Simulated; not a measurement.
Consider CsSnBr₃ in the cubic perovskite structure (space group Pm-3m, No. 221; a = 5.764 Å).

Now apply this change: the cell is scaled by 0.9918 in all directions, atoms relaxed at fixed cell.

Levels (PAW): PBEsol (420 eV, spin-orbit coupling left out); HSE06 (420 eV, spin-orbit coupling left out).

The geometry is relaxed with PBEsol.

PBEsol lowest conduction level above the VBM at special points: R 0.07 eV; M 0.68 eV; X 1.20 eV; Γ 1.72 eV

Problem. Predict the lowest conduction level above the VBM at special points from HSE06.

Solution. The lowest conduction level above the VBM at special points goes from R 0.07 eV; M 0.68 eV; X 1.20 eV; Γ 1.72 eV to R 0.53 eV; M 1.15 eV; X 1.69 eV; Γ 2.34 eV.

Single points use the geometry relaxed with PBEsol. The hybrid gap comes from the SCF mesh plus the semilocal run's edge points and a few special points and is an upper bound. The levels and masses belong to the bands next to the band gap. The cells carry an imposed strain or load. Whether these cells are dynamically stable was not tested. Many cubic perovskites are stable only at high temperature; tilts and polar distortions were not tested.
